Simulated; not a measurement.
Neutral impurities on the Al site of spinel MgAl2O4: relaxed bond lengths against the impurity's covalent radius (Cordero's table). All values below come from PBE, PAW (plane waves to 420 eV). Details: 56-site cell; 2×2×2 Γ-centred k-points; no spin–orbit coupling; no Hubbard U; not converged in cell size.

```
impurity  x: covalent radius (Å)  y: mean distance to the nearest shell of neighbours (Å)
--------  ----------------------  -------------------------------------------------------
Ga                          1.22                                                     2.00
Co                          1.26                                                     1.96
Cr                          1.39                                                     2.00
Nb                          1.64                                                     2.12
Y                           1.90                                                     2.19
Ta                          1.70                                                        ?
```

Question: Fit a straight line to the 5 complete rows and predict the last.

Answer: Means: x = 1.482, y = 2.054; Sxx = 0.326, Sxy = 0.107. Slope 0.107 / 0.326 = 0.33, intercept 2.054 − 0.33 × 1.482 = 1.56 Å; the rows scatter by 0.03 Å about the line, and R² = 0.94. Prediction: 1.56 + 0.33 × 1.70 = 2.12 Å. The calculation gave 2.12 Å, 0.00 Å below the line, within its scatter.
